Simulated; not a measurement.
# NaI, response to strain

Base system: NaI in the rock salt structure (space group Fm-3m, No. 225; a = 6.402 Å). Axes: x, y, z lie along the cube axes.

Strains are applied to the cell and any free atomic positions relax.

Computed with DFT with PBEsol, PAW potentials and a 420 eV plane-wave cutoff, no spin-orbit coupling.

Notes on the quantities. energy relative to the base: free energy F.

| uniaxial strain ε_zz (%) | energy relative to the base (meV/atom) |
|---|---|
| 0 | 0.0 |
| 0.5 | 0.1 |
| 1 | 0.3 |
| 1.5 | 0.7 |
| 2 | ? |
| 2.5 | 2.0 |
| 3 | 2.9 |

Task: Fit ΔE = Aε² + Bε³ (ε in %) to the rows shown and predict the withheld row.

Result: Least squares on the printed values gives A = 0.303 and B = 0.0066 meV/atom (largest residual 0.0 meV/atom); this predicts 1.3 meV/atom, and the run gives 1.3 meV/atom, in agreement.

Stability against distortions was not tested.
